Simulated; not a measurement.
Response to strain in Os

Base system: Os in the hcp (Mg type) structure (space group P6_3/mmc, No. 194; a = 2.7290 Å, c = 4.3091 Å; relaxed with 0.1 eV smearing). Axes: x lies along a and z along c of the hexagonal cell.

Strains are applied to the cell and any free atomic positions relax.

Calculations: PBEsol (PAW; 420 eV plane waves; scalar-relativistic without spin-orbit coupling).

Candidates:
(a) tensor shear ε_xz = +0.57 %
(b) tensor shear ε_xz = +0.29 %
(c) tensor shear ε_xz = +1.43 %
(d) tensor shear ε_xz = +1.14 %
(e) tensor shear ε_xz = +1.71 %

Notes on the quantities. energy relative to the base: free energy F.

Question: Order them by energy relative to the base, highest first.

Answer: (e) tensor shear ε_xz = +1.71 % (+14 meV/atom), (c) tensor shear ε_xz = +1.43 % (+9.8 meV/atom), (d) tensor shear ε_xz = +1.14 % (+6.2 meV/atom), (a) tensor shear ε_xz = +0.57 % (+1.6 meV/atom), (b) tensor shear ε_xz = +0.29 % (+0.4 meV/atom)

No phonon test of stability was made. All final runs are without spin polarisation.
